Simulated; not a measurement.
A structure of (CdS)6/(MgS)6 wurtzite (0001) superlattice on CdS (MgS held in this type, which need not be the stable form) off equilibrium:

```yaml
crystal:
  lattice:
    - [4.19629, 0.00000, 0.00000]
    - [-2.09815, 3.63410, 0.00000]
    - [0.00000, 0.00000, 39.31974]
  atoms:
    - { symbol: Cd, position: [0.33333, 0.66667, 0.00000] }
    - { symbol: S, position: [0.33333, 0.66667, 0.06530] }
    - { symbol: Cd, position: [0.66667, 0.33333, 0.08684] }
    - { symbol: S, position: [0.66667, 0.33333, 0.15214] }
    - { symbol: Cd, position: [0.33333, 0.66667, 0.17368] }
    - { symbol: S, position: [0.33333, 0.66667, 0.23898] }
    - { symbol: Cd, position: [0.66667, 0.33333, 0.26052] }
    - { symbol: S, position: [0.66667, 0.33333, 0.32582] }
    - { symbol: Cd, position: [0.33333, 0.66667, 0.34736] }
    - { symbol: S, position: [0.33333, 0.66667, 0.41266] }
    - { symbol: Cd, position: [0.66667, 0.33333, 0.43420] }
    - { symbol: S, position: [0.66667, 0.33333, 0.49950] }
    - { symbol: Mg, position: [0.33333, 0.66667, 0.51930] }
    - { symbol: S, position: [0.33333, 0.66667, 0.57933] }
    - { symbol: Mg, position: [0.66667, 0.33333, 0.59913] }
    - { symbol: S, position: [0.66667, 0.33333, 0.65916] }
    - { symbol: Mg, position: [0.33333, 0.66667, 0.67895] }
    - { symbol: S, position: [0.33333, 0.66667, 0.73898] }
    - { symbol: Mg, position: [0.66667, 0.33333, 0.75878] }
    - { symbol: S, position: [0.66667, 0.33333, 0.81881] }
    - { symbol: Mg, position: [0.33333, 0.66667, 0.83861] }
    - { symbol: S, position: [0.33333, 0.66667, 0.89864] }
    - { symbol: Mg, position: [0.66667, 0.33333, 0.91843] }
    - { symbol: S, position: [0.66667, 0.33333, 0.97846] }
```

The numbers are results of PBE (plane waves to 420 eV, PAW), not measurements. Spin–orbit coupling is left out. Its k-point mesh 9×9×1, Fermi–Dirac width 0.01 eV.

**Question.** What forces act on the atoms (eV/Å, in the order given), and what is the pressure?

**Answer.** 
```json
[
 {"atom": "Cd1", "Fx": "0.000", "Fy": "0.000", "Fz": "0.087"},
 {"atom": "S2", "Fx": "0.000", "Fy": "0.000", "Fz": "-0.066"},
 {"atom": "Cd3", "Fx": "0.000", "Fy": "0.000", "Fz": "0.059"},
 {"atom": "S4", "Fx": "0.000", "Fy": "0.000", "Fz": "-0.060"},
 {"atom": "Cd5", "Fx": "0.000", "Fy": "0.000", "Fz": "0.059"},
 {"atom": "S6", "Fx": "0.000", "Fy": "0.000", "Fz": "-0.059"},
 {"atom": "Cd7", "Fx": "0.000", "Fy": "0.000", "Fz": "0.059"},
 {"atom": "S8", "Fx": "0.000", "Fy": "0.000", "Fz": "-0.058"},
 {"atom": "Cd9", "Fx": "0.000", "Fy": "0.000", "Fz": "0.058"},
 {"atom": "S10", "Fx": "0.000", "Fy": "0.000", "Fz": "-0.070"},
 {"atom": "Cd11", "Fx": "0.000", "Fy": "0.000", "Fz": "0.093"},
 {"atom": "S12", "Fx": "0.000", "Fy": "0.000", "Fz": "0.163"},
 {"atom": "Mg13", "Fx": "0.000", "Fy": "0.000", "Fz": "-0.784"},
 {"atom": "S14", "Fx": "0.000", "Fy": "0.000", "Fz": "0.765"},
 {"atom": "Mg15", "Fx": "0.000", "Fy": "0.000", "Fz": "-0.760"},
 {"atom": "S16", "Fx": "0.000", "Fy": "0.000", "Fz": "0.760"},
 {"atom": "Mg17", "Fx": "0.000", "Fy": "0.000", "Fz": "-0.760"},
 {"atom": "S18", "Fx": "0.000", "Fy": "0.000", "Fz": "0.760"},
 {"atom": "Mg19", "Fx": "0.000", "Fy": "0.000", "Fz": "-0.760"},
 {"atom": "S20", "Fx": "0.000", "Fy": "0.000", "Fz": "0.759"},
 {"atom": "Mg21", "Fx": "0.000", "Fy": "0.000", "Fz": "-0.760"},
 {"atom": "S22", "Fx": "0.000", "Fy": "0.000", "Fz": "0.755"},
 {"atom": "Mg23", "Fx": "0.000", "Fy": "0.000", "Fz": "-0.818"},
 {"atom": "S24", "Fx": "0.000", "Fy": "0.000", "Fz": "0.577"}
]
```

Pressure: -0.62 GPa.
